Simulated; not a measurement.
A periodic model of liquid or glassy (it is in mid-quench) Hf₂₀Si₂₀O₆₂N₁₂: The frame is taken from the quench, at a set temperature of 1485 K (mean kinetic temperature of the ramp that ends there 1875 K), run with the CHGNet potential and a short-range wall. O and N atoms were pushed apart under 1.9 Å during the dynamics, to hinder bonds among them. The volume is set by the preparation, not predicted. It is a model cell: composition and starting density were chosen by hand, and all elements were melted together. The stretch lasted under a few ps.

```
CELL_PARAMETERS angstrom
     11.38519     0.00000     0.00000
      0.00000    11.38519     0.00000
      0.00000     0.00000    11.38519
ATOMIC_POSITIONS crystal
  Hf 0.05493 0.78759 0.44564
  Hf 0.74830 0.10579 0.37363
  Hf 0.87484 0.32714 0.19375
  Hf 0.02628 0.08400 0.25120
  Hf 0.87455 0.98249 0.97102
  Hf 0.38641 0.80773 0.05279
  Hf 0.52674 0.30934 0.28717
  Hf 0.15235 0.09500 0.75684
  Hf 0.99047 0.25282 0.51619
  Hf 0.75332 0.74245 0.35904
  Hf 0.78900 0.44900 0.42367
  Hf 0.56406 0.00995 0.92219
  Hf 0.20170 0.34214 0.18755
  Hf 0.03371 0.55881 0.00918
  Hf 0.52713 0.31868 0.57485
  Hf 0.33510 0.07741 0.22956
  Hf 0.70134 0.62632 0.64580
  Hf 0.43125 0.57555 0.68756
  Hf 0.38394 0.29552 0.90091
  Hf 0.01897 0.76749 0.74352
  Si 0.53843 0.89584 0.37996
  Si 0.42619 0.09214 0.74495
  Si 0.99311 0.59392 0.25762
  Si 0.50972 0.59836 0.39032
  Si 0.28794 0.94087 0.52000
  Si 0.44780 0.54635 0.15625
  Si 0.14926 0.54496 0.65909
  Si 0.60643 0.20978 0.09220
  Si 0.74717 0.88827 0.70545
  Si 0.93569 0.49552 0.77072
  Si 0.47009 0.88097 0.66135
  Si 0.55005 0.62386 0.93349
  Si 0.24275 0.70192 0.87372
  Si 0.06176 0.82895 0.14876
  Si 0.76513 0.73094 0.06876
  Si 0.16803 0.98065 0.04611
  Si 0.91930 0.96635 0.53255
  Si 0.26570 0.56112 0.30855
  Si 0.25484 0.35557 0.48119
  Si 0.93790 0.28327 0.89601
  O  0.92535 0.71150 0.31994
  O  0.59462 0.18600 0.40267
  O  0.02331 0.68716 0.14790
  O  0.84242 0.54325 0.66881
  O  0.06920 0.64882 0.58892
  O  0.17817 0.80634 0.81586
  O  0.94228 0.39416 0.01708
  O  0.86610 0.11102 0.21599
  O  0.24852 0.60180 0.76001
  O  0.49561 0.15501 0.62449
  O  0.71900 0.69985 0.19488
  O  0.52083 0.29319 0.02010
  O  0.93984 0.88830 0.84230
  O  0.43053 0.92349 0.28380
  O  0.53615 0.87480 0.01489
  O  0.34642 0.98882 0.06509
  O  0.14605 0.05180 0.91580
  O  0.02180 0.26433 0.27300
  O  0.54928 0.15210 0.20291
  O  0.71324 0.96123 0.82437
  O  0.87428 0.83496 0.48518
  O  0.40668 0.33346 0.46329
  O  0.17186 0.09286 0.17364
  O  0.86576 0.16640 0.92768
  O  0.85869 0.63828 0.02813
  O  0.35375 0.26625 0.25774
  O  0.51796 0.52326 0.02933
  O  0.43821 0.73759 0.66412
  O  0.74264 0.61385 0.47548
  O  0.69216 0.36117 0.55583
  O  0.56271 0.73413 0.41229
  O  0.67304 0.09509 0.03117
  O  0.39598 0.40909 0.78039
  O  0.38629 0.70879 0.89648
  O  0.13459 0.61226 0.33494
  O  0.80515 0.97062 0.61075
  O  0.79560 0.75515 0.71409
  O  0.09382 0.27614 0.87638
  O  0.03840 0.92087 0.62167
  O  0.61950 0.86150 0.64650
  O  0.25566 0.48560 0.57500
  O  0.53463 0.54689 0.52965
  O  0.16964 0.26042 0.51823
  O  0.87957 0.39119 0.82264
  O  0.19276 0.41854 0.37064
  O  0.08045 0.48974 0.17177
  O  0.64646 0.70807 0.97952
  O  0.37513 0.63533 0.38731
  O  0.94986 0.41735 0.49373
  O  0.68649 0.31109 0.15857
  O  0.76843 0.29177 0.35935
  O  0.26972 0.02024 0.63432
  O  0.20173 0.61617 0.98477
  O  0.50408 0.15617 0.85263
  O  0.44533 0.68562 0.17349
  O  0.02142 0.16911 0.67715
  O  0.22549 0.02571 0.39061
  O  0.20960 0.81496 0.51281
  O  0.05334 0.44306 0.69113
  O  0.78953 0.86096 0.04579
  O  0.31276 0.16941 0.77935
  O  0.25195 0.31466 0.02833
  N  0.68318 0.92823 0.36175
  N  0.00678 0.95905 0.09109
  N  0.96151 0.62625 0.84211
  N  0.92830 0.08234 0.44566
  N  0.53753 0.49456 0.27928
  N  0.09725 0.89317 0.29940
  N  0.19617 0.82840 0.07445
  N  0.57362 0.57747 0.80235
  N  0.44259 0.92697 0.52511
  N  0.86456 0.49568 0.24536
  N  0.32951 0.48792 0.18382
  N  0.43880 0.93776 0.78946
```

The numbers are results of PBE, scalar-relativistic without spin-orbit coupling (plane waves to 420 eV, PAW), not measurements. Sampling: the zone centre alone; Fermi-Dirac width 0.1 eV; no spin polarisation.

**Question.** What static pressure (without the ions' kinetic part) does the frame have on this sampling and cutoff?

**Answer.** 22.9 kbar

**Question.** Give the DFT forces beside those of the CHGNet potential, and the mean absolute difference of the components.

**Answer.** 
```
atom     Fx     Fy     Fz  Fx CHGNet  Fy CHGNet  Fz CHGNet
----  -----  -----  -----  ---------  ---------  ---------
Hf1    1.07  -0.42  -2.06       0.50      -0.42      -1.04
Hf2    0.43  -1.33  -2.24      -0.28      -0.48      -1.48
Hf3   -1.37   1.32  -2.01      -1.47       1.03      -1.62
Hf4   -2.27  -4.91   4.75      -1.81      -3.56       3.90
Hf5   -0.60   1.71  -2.00      -0.97       1.21      -2.11
Hf6    0.01  -0.04   2.68       0.08       0.01       1.94
Hf7    0.44  -0.67   1.45       0.54      -0.75       1.03
Hf8   -1.29   1.30  -1.71      -1.07       0.69      -1.57
Hf9    2.00  -1.53   1.97       1.41      -0.92       1.45
Hf10   0.27   3.24  -1.23      -0.06       2.71      -1.05
Hf11   2.69  -0.37   0.73       1.92      -0.88       0.72
Hf12   3.21  -3.21  -0.46       2.57      -2.70      -0.34
Hf13  -0.20   1.51  -1.21      -0.03       1.40      -0.72
Hf14  -2.98   1.08  -0.17      -2.69       0.33       0.25
Hf15   3.28  -2.47   2.42       2.86      -1.76       2.16
Hf16   2.44  -2.60   3.21       2.11      -1.97       1.99
Hf17  -0.51   0.06   2.54      -0.90      -0.26       2.08
Hf18  -1.03  -0.85   1.00      -0.22      -1.17       0.97
Hf19  -0.94  -0.37   1.94      -0.70       0.05       1.56
Hf20  -1.32   0.83   0.79      -1.48       1.28       0.92
Si21  -2.63  -0.77   1.74      -2.36      -0.90       1.83
Si22   0.81  -1.29  -2.99       1.12      -1.21      -2.28
Si23  -0.27  -1.58  -0.43      -0.20      -1.65      -0.62
Si24   0.78  -0.15   0.21       1.01      -0.50       0.20
Si25  -1.30   0.15  -4.47      -1.11      -0.04      -3.86
Si26   6.84   1.94  -0.99       6.63       1.30      -0.84
Si27  -0.17   0.38  -1.22       0.32       0.27      -1.65
Si28   3.78  -0.32  -2.85       3.44      -0.05      -2.51
Si29  -2.66   0.58   1.50      -2.12       0.55       1.15
Si30   2.47   6.31  -4.61       2.04       6.34      -4.46
Si31   3.52  -3.46  -1.18       3.36      -3.35      -0.66
Si32   0.52  -0.84   0.10      -0.34      -0.29       0.62
Si33   0.51  -4.35   1.32       0.93      -3.70       1.18
Si34   2.04   0.48   3.98       1.97       0.13       2.68
Si35  -1.78  -4.04  -2.14      -1.87      -3.40      -2.01
Si36   0.37   0.29  -1.47       0.83       0.30      -1.11
Si37   1.50  -1.65   2.43       1.35      -1.96       2.08
Si38   0.69  -1.10   0.79       0.86      -1.28       0.43
Si39   2.91   4.49   0.24       3.31       4.43       0.25
Si40   5.48   0.85   1.89       4.37       0.73       2.34
O41    0.87  -1.82   1.67       0.81      -1.25       1.50
O42   -1.65   1.53   1.76      -0.89       0.82       1.49
O43    1.02   1.14  -1.70       0.90       1.46      -1.46
O44   -0.79  -0.98  -0.06      -0.35      -1.02       0.05
O45    0.63   0.10   1.52       0.63       0.12       1.58
O46   -1.55   1.55  -0.99      -1.48       1.25      -0.76
O47   -0.18  -2.64   1.17       0.04      -1.98       1.05
O48   -3.70   0.99   0.05      -3.44       0.90       0.10
O49   -0.81  -0.70  -1.37      -1.04      -0.62      -1.23
O50   -0.72   0.32   2.00      -0.73       0.12       1.86
O51   -0.89   0.46   3.16      -0.82       0.43       3.32
O52   -1.90   0.14  -0.70      -1.87       0.12      -1.03
O53    0.33   0.52   0.15       0.39       0.34       0.02
O54    1.09   0.76   0.21       1.13       0.64       0.28
O55   -0.87   0.36   0.93      -1.01       0.51       0.81
O56   -1.49   2.22   0.32      -1.35       1.86       0.60
O57    0.51  -2.43   3.89       0.30      -2.39       3.48
O58    1.93   0.32   0.06       1.48       0.47       0.21
O59   -3.08  -1.91   1.04      -3.28      -1.94       1.38
O60   -0.23   0.50   1.30      -0.05       0.50       1.24
O61    2.05  -0.58  -1.47       2.43      -0.72      -1.74
O62   -3.74   0.94  -1.34      -3.69       0.81      -1.47
O63    3.23   1.16  -4.28       2.94       0.76      -3.86
O64    0.64   0.13   0.03       0.94       0.24      -0.30
O65    1.40  -1.15  -0.18       1.92      -1.29      -0.49
O66   -0.65  -2.17  -0.49      -0.47      -1.86      -0.40
O67   -1.42  -0.13   0.36      -1.22       0.15       0.36
O68   -0.64   0.89  -0.33      -0.72       0.62      -0.24
O69   -0.03  -0.04  -0.41       0.13      -0.04      -0.34
O70   -0.94   0.60   0.10      -0.67       0.76       0.17
O71    0.77   1.07  -1.46       1.13       1.48      -1.58
O72   -0.51   1.21   0.01      -0.18       0.86      -0.29
O73    0.92   0.27  -1.61       0.57       0.09      -0.76
O74    1.25   0.51   1.44       1.27       0.00       1.41
O75   -1.28   2.62   0.46      -1.69       2.83       0.40
O76   -0.83   3.34   1.51      -0.72       3.45       1.49
O77    1.31   0.20  -0.07       0.95       0.10       0.09
O78   -3.78  -0.83  -0.55      -3.56      -0.62      -0.60
O79   -2.06  -0.08  -2.18      -1.98       0.27      -1.97
O80   -1.02  -0.85  -0.20      -1.18      -0.67      -0.15
O81    0.43  -1.58  -0.33       0.23      -1.43      -0.20
O82   -0.80  -1.02   1.50      -0.62      -0.61       0.86
O83   -1.86  -2.64   0.99      -2.08      -2.81       1.28
O84   -3.84  -5.91   1.16      -3.68      -5.95       1.18
O85    2.37   0.91  -1.75       2.41       0.75      -1.98
O86    0.48  -1.40   0.34       0.22      -1.12       0.11
O87    1.09   0.05   0.37       1.18       0.11       0.34
O88   -5.07  -1.67  -0.94      -4.70      -1.60      -0.80
O89   -1.71  -0.70  -0.90      -1.38      -0.99      -1.16
O90    0.57  -0.21  -0.08       0.76       0.07       0.14
O91    2.16  -0.68  -1.11       2.29      -0.34      -1.33
O92   -0.82   0.68   1.48      -0.85       0.74       1.27
O93   -0.80   0.21  -1.41      -0.81       0.34      -1.45
O94   -0.66   1.52  -0.36      -0.60       1.12      -0.45
O95   -0.78   2.26  -1.36      -0.72       2.10      -1.35
O96   -1.56   1.03  -2.25      -0.96       0.84      -1.95
O97    3.52   0.93   0.66       2.74       0.03       1.19
O98    2.48   1.82   0.35       1.95       1.60       0.00
O99    0.56   0.80   1.12       0.52       1.05       1.48
O100   0.25   3.01   0.52       0.49       3.23       0.43
O101  -1.20   1.86   0.96      -1.17       1.58       0.68
O102   1.30  -0.23  -0.18       1.17      -0.22      -0.13
N103  -0.48   0.59   0.16      -0.81       0.20       0.10
N104   1.64   0.60  -0.47       1.60      -0.21       0.17
N105   3.03  -1.63  -0.83       2.62      -1.62      -0.62
N106  -0.41   2.08  -0.97       0.22       1.52      -0.62
N107   0.64   0.92   1.53       0.45       1.20       1.12
N108  -3.06  -1.78  -1.59      -2.52      -1.27      -1.24
N109  -0.22   1.90  -0.63      -0.60       1.76      -0.68
N110   0.32  -0.48  -4.91       0.39      -0.38      -4.80
N111  -0.55   0.20  -3.27      -0.68       0.36      -3.71
N112   1.12   0.01   2.79       1.37      -0.11       2.82
N113  -7.93  -1.68   3.02      -7.68      -1.46       3.17
N114  -0.12   4.47   0.37      -0.16       4.38       0.11
```
(forces in eV/Å)
Mean absolute difference 0.274 eV/Å against an r.m.s. DFT component of 1.89 eV/Å.
